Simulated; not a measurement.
# Be, alloy series

Take Be in the hcp (Mg type) structure (space group P6_3/mmc, No. 194; a = 2.2645 Å, c = 3.5609 Å) as the base.

The other end (x = 1) is Li in the hcp (Mg type) structure (space group P6_3/mmc, No. 194; a model cell): 20.23 Å³/atom, gap zero; this end may not be an ambient phase.

Li replaces a fraction x of Be; each row is one arrangement (x, atoms in the cell, starting space group or random), fully relaxed.

Method: PBE, no spin-orbit coupling, earlier PAW set.

Notes on the quantities. mixing energy: to 0.01 eV only: unlike meshes or grids; deviation of the volume from the linear: Vegard-type) interpolation.

```json
[
 {"variant": "base", "density": "1.89 g/cm³", "mixing energy": "–", "deviation of the volume from the linear": "–"},
 {"variant": "x(Li) = 0.25, 8 atoms, P2_1/m", "density": "1.53 g/cm³", "mixing energy": "+0.13 eV/atom", "deviation of the volume from the linear": "-16.3 %"},
 {"variant": "x(Li) = 0.375, 8 atoms, P3m1", "density": "1.36 g/cm³", "mixing energy": "+0.20 eV/atom", "deviation of the volume from the linear": "-19.5 %"},
 {"variant": "x(Li) = 0.375, 8 atoms, Amm2", "density": "1.35 g/cm³", "mixing energy": "(withheld)", "deviation of the volume from the linear": "-18.9 %"},
 {"variant": "x(Li) = 0.667, 6 atoms, Cmcm", "density": "0.94 g/cm³", "mixing energy": "+0.19 eV/atom", "deviation of the volume from the linear": "(withheld)"}
]
```

### Question
What belongs in the blanks?

### Answer

- x(Li) = 0.375, 8 atoms, Amm2, mixing energy: +0.24 eV/atom
- x(Li) = 0.667, 6 atoms, Cmcm, deviation of the volume from the linear: -16.4 %

These are small ordered cells, not random alloys; other orderings at the same x differ. Stability against distortions was not tested. This is not the structure that Li has at room temperature and ambient pressure.
